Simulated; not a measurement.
**Uncharged defects in TiN (rock salt)**

Each row is a formation energy against the perfect crystal and the reservoirs in brackets; V_X is an empty X site, X_Y an X atom on a Y site, X_i an atom off the sites. Values in eV.

All numbers come from an electronic-structure code, plane waves with PAW, the program's default PAW set, cutoff 420 eV, 500 eV for r2SCAN. The structures are at rest with PBE, within the held lattices; other levels are single points on them. Neutral cells; Fermi-Dirac smearing of at most 0.10 eV in the solids, energies taken to zero width. The lattices are those relaxed with PBE, so at other levels the solids can be strained, which adds to the spread. Larger cells are relaxed from a start prepared with the learned potential CHGNet, on a coarser mesh till forces fall under 0.03 eV/Å, which some starts already meet. A dispersion term (D3(BJ), or D4 for r2SCAN) was computed beside these levels and is taken off wherever the name lacks it. Nuclei at rest; no vibrational terms. The structures are the rest points that the relaxations reached, not proven lowest. No correction for cell size. For some rows: mesh and cell size may move defect energies by 0.1 eV or more. The value holds for the reservoirs listed; other chemical potentials shift it. For some rows: the cell is small for its defects, so this is an ordered compound on the host's lattice rather than an isolated defect. For some rows a cell is symmetric and got no random move, so less symmetric positions weren't tried.

```
system                                                                 PBE  r2SCAN  PBEsol  RPBE         LDA
--------------------------------------------------------------------  ----  ------  ------  ----  ----------
V_N (54 sites; V_N amid 6 Ti; N2 (gas)); TiN: no spin                 2.63    3.24    2.98  2.27        3.39
V_Ti (20 sites; V_Ti amid 6 N; Ti (hcp)); TiN: no spin                3.16    3.25    3.85  2.75        4.31
V_N (64 sites; V_N amid 6 Ti; N2 (gas)); TiN: no spin                 2.26    2.88    2.57  1.92        2.95
Al_Ti (16 sites; AlN (wurtzite)); TiN: no spin                        0.81    0.90    0.76  0.79  (withheld)
2 V_N (64 sites; V_N amid 6 Ti; 3.0 Å apart; N2 (gas)); TiN: no spin  4.80    6.00    5.49  4.09        6.30
2 V_N (20 sites; V_N amid 6 Ti; 3.0 Å apart; N2 (gas)); TiN: no spin  5.53    6.68    6.32  4.76        7.23
V_Ti (64 sites; V_Ti amid 6 N; Ti (hcp)); TiN: no spin                3.18    3.29    3.89  2.76  (withheld)
V_N (20 sites; V_N amid 6 Ti; N2 (gas)); TiN: no spin                 2.40    3.01    2.76  2.04        3.18
```

Problem. Complete the blanks.

Solution. 
- Al_Ti (16 sites; AlN (wurtzite)); TiN: no spin, LDA: 0.85
- V_Ti (64 sites; V_Ti amid 6 N; Ti (hcp)); TiN: no spin, LDA: 4.36
